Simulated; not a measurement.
Take Ti in the hcp (Mg type) structure (space group P6_3/mmc, No. 194; a = 2.9398 Å, c = 4.6540 Å; relaxed with 0.1 eV smearing) as the base. Axes: x lies along a and z along c of the hexagonal cell.

All numbers come from PBE (PAW, no SOC).

One thing is altered: uniaxial strain ε_xx = +2.00 %, all other strain components held at zero; the atoms relax in the strained cell.

**Question.** Estimate the effect on the energy relative to the base.

**Answer.** The energy increases by 3.4 meV/atom.

**Question.** Estimate the effect on the stress.

**Answer.** The stress (xx, yy, zz, yz, xz, xy; compression positive) comes out as (-3.0, -1.8, -1.5, 0.0, 0.0, 0.0) GPa.

**Question.** Predict the new largest internal atomic displacement.

**Answer.** The largest internal atomic displacement is 0.020 Å.

No phonon test of stability was made. The final runs are not spin-polarised.
